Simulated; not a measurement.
**H2 on the 1x1 (0001) surface of hcp Co, ferromagnetic, one in a 2x2 cell, started at the site 'hollow Co-Co-Co over Co at depth 2.0 Å'**

Method: PBE with D3(BJ) dispersion (plane waves to 420 eV, PAW).

Model: 18-atom slab, 6.0 Å thick at the start under the adsorbate (thin: gaps and levels are the slab's own), 7x7x1 mesh, Fermi-Dirac 0.1 eV, dipole correction, 8 atoms held, the rest relaxed; symmetry of the start imposed; spin-polarised, no spin-orbit, no U. At the end no host atom lies within bonding distance: the molecule is intact (H–H 0.75 Å) and physisorbed. This is not the most stable state of hydrogen here: separate H atoms bound to the cobalt surface are more stable. With the symmetry imposed and no vibrations computed, it isn't shown to be a true minimum against tilting of the molecule. In D3-corrected PBE it is, or lies within 0.03 eV of, the lowest of the starts that converged.

```json
{
 "adsorption energy against H2(g)": "-0.054 eV",
 "work_function_of_the_top_face": "4.84 eV",
 "change_of_the_work_function": "-0.13 eV",
 "change_of_the_step_from_the_bottom_to_the_top_vacuum_level_against_the_clean_slab": "-0.13 eV",
 "energy_released_by_relaxation": "0.19 eV",
 "height of the binding atom over the mean of the host atoms within 0.3 Å of the top one": "338.4 pm",
 "magnetic_moment_of_the_cell": "26.76 μB",
 "nearest_host_atoms_of_the_binding_atom": "Co at 3.59 Å, Co at 3.65 Å, Co at 3.85 Å",
 "largest_move_of_a_host_atom": "0.04 Å",
 "cost": "about 50 core-minutes (a rough figure)"
}
```

A negative adsorption energy means that the adsorbate is more stable on the surface than in its reference.
